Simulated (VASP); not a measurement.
**AlN: stress against strain**

AlN (zinc blende, F-43m, 10.486 Å³/atom and stress up to 0.13 GPa in the relaxed cell, cube axes along x, y and z) under an equal strain ε along x and y, with z held. PBEsol in VASP (plane waves, PAW), 600 eV, 12×12×12 Γ-centred mesh, Gaussian smearing 0.05 eV; ions are relaxed, or left where forces stay under 0.02 eV/Å, within the symmetry of each cell. Stress is positive for a compressed cell.

Here s stands for strain and y for stress xx.

| strain (%) | stress xx (GPa) |
|---|---|
| -3.00 | ? |
| -1.50 | 6.99 |
| -1.00 | 4.52 |
| -0.50 | 2.15 |
| 0.00 | -0.13 |
| 0.50 | -2.32 |
| 1.00 | -4.42 |
| 1.50 | -6.44 |

### Question
Fit y against s with a straight line, and predict the withheld value at s = -3.00.

### Answer
Means: s 0, y 0.050. About the means, the sum of products is -31.320 and the sum of squares of s is 7.0000; the slope is their ratio. Least squares gives y = 0.050 - 4.4743·s. Residuals (row less fit): 0.229, -0.004, -0.137, -0.180, -0.133, 0.004, 0.221; standard error 0.184 (degrees of freedom: 5). The slope gives the elastic constants C11 + C12 = 447 ± 7 GPa (± standard error of the fit, which holds the terms cut off). At the withheld row, y = 0.050 - 4.4743 × (-3.0) = 13.473 GPa. The calculation gives 15.02 GPa, 1.547 GPa above the prediction (7.2 % of the range of y in the table). The row lies outside the fitted rows, so this is an extrapolation. From the scatter of the fitted rows alone, a prediction at this place has a standard error of 0.287 GPa, so the miss is 5.4 times that.

A polynomial of degree 2 through the 12 other runs of the series gives 14.94 there, so most of the miss is curvature that the fit leaves out. AlN is here a metastable form; wurtzite is the usual one. Rows are the converged runs of the series near zero and its far end, less any whose ions stayed unrelaxed beside relaxed ones; series whose fitted rows scatter by over a few per cent of the range, as at a crossing or softening among them, aren't shown in this form. Most that stay on the fit to the last digits aren't either.
